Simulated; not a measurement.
Pressure series in TlCl

The parent structure is TlCl in the CsCl type structure (space group Pm-3m, No. 221; a = 3.9001 Å).

Cell and atoms are relaxed at each pressure.

Computed with Kohn–Sham DFT with the PBE functional, run with PAW and 420 eV plane waves, spin-orbit coupling left out.

```csv
case,lattice parameter a,electron mass,hole mass
base,3.900 Å,"0.18 mₑ along k, 0.31 mₑ across (at X)","0.31 mₑ along k, 0.64 mₑ across (at X)"
pressure −2 GPa,4.064 Å,"0.22 mₑ along k, 0.35 mₑ across (at X)","0.46 mₑ along k, 0.76 mₑ across (at X)"
pressure −1 GPa,3.967 Å,"0.20 mₑ along k, 0.33 mₑ across (at X)","0.36 mₑ along k, 0.69 mₑ across (at X)"
pressure 0.9 GPa,3.852 Å,"0.17 mₑ along k, 0.30 mₑ across (at X)","0.27 mₑ along k, 0.61 mₑ across (at X)"
pressure 2.1 GPa,3.800 Å,"0.16 mₑ along k, 0.29 mₑ across (at X)","0.24 mₑ along k, 0.58 mₑ across (at X)"
pressure 4.5 GPa,3.720 Å,"0.14 mₑ along k, 0.27 mₑ across (at X)","0.20 mₑ along k, 0.53 mₑ across (at X)"
pressure 9 GPa,3.615 Å,"0.11 mₑ along k, 0.25 mₑ across (at X)","0.15 mₑ along k, 0.47 mₑ across (at X)"
pressure 15 GPa,3.518 Å,"0.14, 0.33, 0.33 mₑ (at R)","0.11 mₑ along k, 0.41 mₑ across (at X)"
pressure 22.5 GPa,3.431 Å,"0.12, 0.30, 0.30 mₑ (at R)","0.081 mₑ along k, 0.36 mₑ across (at X)"
pressure 30 GPa,3.365 Å,"0.097, 0.28, 0.28 mₑ (at R)","0.059 mₑ along k, 0.32 mₑ across (at X)"
```

Spin-orbit coupling, missing from the scalar runs, can matter with Tl. The levels and masses belong to the bands next to the band gap. Load acts through the strain it causes; cell and atoms are relaxed under it. Masses are band curvatures over ±0.01 Å⁻¹ around the edge. Along k means along the line from Γ to the band edge. Whether these cells are dynamically stable was not tested. Competing high-pressure phases were not computed.
